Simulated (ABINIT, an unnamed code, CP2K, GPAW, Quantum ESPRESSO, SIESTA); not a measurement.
## One structure in several programs: PbO₂ (P4_2/mnm, 6 atoms in the cell)

Self-consistent single point, at a second geometry (lattice scaled by 0.98). First geometry:

```
CELL_PARAMETERS angstrom
      4.96000     0.00000     0.00000
      0.00000     4.96000     0.00000
      0.00000     0.00000     3.39000
ATOMIC_POSITIONS crystal
  Pb 0.00000 0.00000 0.00000
  Pb 0.50000 0.50000 0.50000
  O  0.30700 0.30700 0.00000
  O  0.80700 0.19300 0.50000
  O  0.19300 0.80700 0.50000
  O  0.69300 0.69300 0.00000
```

Shared settings, as the unnamed code writes them: kpoints.mp_grid.grid = 5 5 7; scf.occupations.method = gaussian; scf.occupations.width = 0.1 eV. Potentials and cutoffs stand in the table.

```tsv
code	model	ΔF from the first geometry (meV/atom)	pressure (GPa)	largest force (eV/Å)	cutoff
ABINIT	PBE, norm-conserving pseudopotentials (PseudoDojo nc-sr-05 PBE standard)	69.7	19.71	0.183	42 Ha
GPAW	PBE, GPAW PAW datasets PBE (gpaw-data 1.0.1)	64.6	–	0.175	950 eV
SIESTA	GGA PBE, numerical atomic orbitals TZP, PseudoDojo PBE standard norm-conserving potentials (rewritten from UPF to PSML)	86.9	23.48	0.101	grid 400 Ry
Quantum ESPRESSO	PBE, GBRV 1.5 ultrasoft (PBE) pseudopotentials	69.8	19.72	0.190	40 Ry
unnamed code	PBE, default PAW files	72.4	19.79	0.195	default
CP2K	PBE, GPW, DZVP-MOLOPT-SR-GTH basis, GTH-PBE potentials (GTH_POTENTIALS)	67.1	18.62	0.043	grid 450 Ry
```

For the unnamed code (by 0.5 GPa) the energy change implies a higher mean pressure, against the two pressures, than for the other programs: a sign of finite-basis (Pulay) stress.

A dash marks a value that a program does not give, or that is left out as unsure.

On the unnamed code's run: spin-orbit coupling is off.

The spread over the programs that give each value: ΔF from the first geometry within 22.3 meV/atom; pressure within 4.86 GPa; largest force within 0.152 eV/Å.

SIESTA and CP2K use small atom-centred bases, whose incompleteness enters pressures, forces and empty levels differently from a plane-wave cutoff. The unnamed code's pressure is given at a fixed set of plane waves, as the other plane-wave codes print theirs; with its correction for the finite basis it is 20.39 GPa (the shift of 0.60 GPa shows how far the cutoff is from converged). The pressure of GPAW is left out: its cutoff lies under the one at which its stress was checked. In the pressure, SIESTA (by 3.76) and CP2K (by 1.10) lie more than 1 GPa from the median of the plane-wave programs. In the force vectors, SIESTA (by 0.086) and CP2K (by 0.230) lie more than 0.08 eV/Å from the median of the plane-wave programs.

The starting cell has typed, rounded lattice constants, without a prior relaxation at this level. For this run, on top of that: lattice scaled by 0.98.

Left out of this page: Elk and FLEUR (not drawn, or without a comparable value).

Keys are those of the unnamed code.
